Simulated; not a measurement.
Consider CsSnI₃ in the cubic perovskite structure (space group Pm-3m, No. 221; a = 6.271 Å). Axes: x, y, z lie along the cube axes.

Level of theory: DFT with PBE, PAW potentials and a 420 eV plane-wave cutoff, no spin-orbit coupling, earlier PAW set.

Strains are applied to the cell and any free atomic positions relax; under stress the whole cell relaxes.

One change was made to it. Results:

```tsv
quantity	base	after
energy relative to the base (free energy F)	0 meV/atom	+126 meV/atom
shortest interatomic distance	3.136 Å	2.767 Å
band gap	0.45 eV	zero
```

Task: What was done to the base?
A) uniaxial stress, 5 GPa compression along z
B) uniaxial stress, 8 GPa compression along z
C) uniaxial stress, 5 GPa compression along x

Result: B, uniaxial stress, 8 GPa compression along z. For comparison, the energy relative to the base in the other runs: uniaxial stress, 5 GPa compression along x gives +58 meV/atom; uniaxial stress, 5 GPa compression along z gives +58 meV/atom.

The mesh was chosen for an insulator and is coarse for the gapless case. Spin-orbit coupling, missing from the scalar runs, can matter with I. Stability under load was not tested beyond the relaxation. All final runs are without spin polarisation. Many cubic perovskites are stable only at high temperature; tilts and polar distortions were not tested. A zero or small gap of CsSnI3 under uniaxial stress, 8 GPa compression along z, CsSnI3 under uniaxial stress, 5 GPa compression along x and CsSnI3 under uniaxial stress, 5 GPa compression along z can be the functional's error rather than a property of the material.
